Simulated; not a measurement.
The parent structure is AlSb in the zinc blende structure (space group F-43m, No. 216; a = 6.2255 Å). Axes: x, y, z lie along the cube axes.

One thing is altered: biaxial strain +4.28 %, plane normal [001], relaxed out of plane (Cartesian); in-plane vectors clamped, the third vector and the atoms free.

Levels (PAW): PBE (420 eV, no SOC); r2SCAN (500 eV, no SOC).

The geometry is relaxed with PBE.

| Quantity | Value |
|---|---|
| PBE gap character | direct at Γ |
| PBE band gap | 0.68 eV |
| PBE smallest direct gap | 0.68 eV |
| PBE hole mass | 0.050 mₑ out of plane, 0.35 mₑ in plane (at Γ) |

With r2SCAN at the same geometry, the gap character goes from direct at Γ to indirect, Γ → Γ–M (86 % along); the band gap grows by 0.26 eV to 0.94 eV; the smallest direct gap increases by 0.52 eV to 1.20 eV; the hole mass changes from 0.050 mₑ out of plane, 0.35 mₑ in plane (at Γ) to 0.078 mₑ out of plane, 0.34 mₑ in plane (at Γ).

Single points use the geometry relaxed with PBE. Spin-orbit coupling, missing from the scalar runs, can matter with Sb. Masses are band curvatures over ±0.01 Å⁻¹ around the edge. Stability against distortions was not tested. Labels are those of the standard path for the cell's own space group.
